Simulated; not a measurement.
Consider TaC in the rock salt structure (space group Fm-3m, No. 225; relaxed with 0.1 eV smearing).

```
CELL_PARAMETERS angstrom
      0.00000     2.23141     2.23141
      2.23141     0.00000     2.23141
      2.23141     2.23141     0.00000
ATOMIC_POSITIONS crystal
  C  0.00000 0.00000 0.00000
  Ta 0.50000 0.50000 0.50000
```

Cartesian axes are those of the cell as printed.

Level of theory: DFT with r2SCAN, PAW potentials and a 500 eV plane-wave cutoff, no spin-orbit coupling, earlier PAW set.

Strains are applied to the cell and any free atomic positions relax; under biaxial strain the out-of-plane vector relaxes too.

One change was made to it. Results:

```json
[
 {"quantity": "pressure (mean of the normal stresses, compression positive)", "base": "0.0 GPa", "after": "3.8 GPa"},
 {"quantity": "shortest interatomic distance", "base": "223.1 pm", "after": "221.7 pm"}
]
```

Problem. What was done to the base?
A. biaxial strain −0.66 %, plane normal [001], relaxed out of plane
B. isotropic strain +5.07 %
C. biaxial strain −4.02 %, plane normal [110], relaxed out of plane
D. tensor shear ε_xy = −2.13 %

Solution. A, biaxial strain −0.66 %, plane normal [001], relaxed out of plane. For comparison, the pressure in the other runs: isotropic strain +5.07 % gives -36.8 GPa; tensor shear ε_xy = −2.13 % gives 0.2 GPa; biaxial strain −4.02 %, plane normal [110], relaxed out of plane gives 21.9 GPa.

Whether these cells are dynamically stable was not tested. The final runs are not spin-polarised. An odd electron count without spin: TaC.
